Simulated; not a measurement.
Base system: TaSi2 (space group P6_222, No. 180; a = 4.8030 Å, c = 6.6034 Å). Axes: x lies along a and z along c of the hexagonal cell.

Calculations: Kohn–Sham DFT with the PBE functional, run with PAW and 420 eV plane waves, spin-orbit coupling left out.

Before the change:

The shortest interatomic distance is 2.568 Å.

Now apply this change: uniaxial stress, 2 GPa compression along x, with the cell and atoms free to relax against it.

Estimate the effect on the energy relative to the base.

The energy grows by 0.5 meV/atom.

Estimate the effect on the shortest interatomic distance.

The shortest interatomic distance remains 2.568 Å.

Without a gap, meshes like the base's 11×11×7 leave anisotropic stresses uncertain by several tenths of a GPa, and small strain energies with them. Load acts through the strain it causes; cell and atoms are relaxed under it. Stability under load was not tested beyond the relaxation. All final runs are without spin polarisation. An odd electron count without spin: TaSi2.
